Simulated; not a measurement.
Rock salt is the high-pressure phase of GaN; at ambient pressure the stable phase is wurtzite.

## Evanescent states of GaN (Fm-3m, rock salt, 8 atoms a cell, 9.5 Å³ an atom, -3 GPa at this level) along the normal of (100)

Level of theory: r2SCAN (plane waves, PAW).

The gap is the functional's own. No spin-orbit coupling. Mid-gap values are those at the computed energy nearest the middle.

Energies count from the valence-band top; κ is the least over a 10×10 mesh across the current.

```
E (eV)  κ (1/Å)  where
------  -------  -----
0.04      0.063  off Γ
0.10      0.109  off Γ
0.17      0.140  off Γ
0.24      0.159  off Γ
0.32      0.171  off Γ
0.39      0.178  off Γ
0.46      0.171  off Γ
0.53      0.162  off Γ
0.59      0.153  off Γ
0.67      0.144  off Γ
0.73      0.133  off Γ
0.81      0.120  off Γ
0.88      0.106  off Γ
0.94      0.090  off Γ
1.01      0.069  off Γ
1.08      0.036  off Γ
```

Q: How thick must the barrier be to attenuate the transmission by 10^4 when the electrodes' Fermi level lies at 0.81 eV, and what attenuation does that film give at 0.94 eV?

A: d = 4 ln 10 / (2 × 0.120) = 38.4 Å. At 0.94 eV it gives 4 × 0.090/0.120 = 3.0 decades.
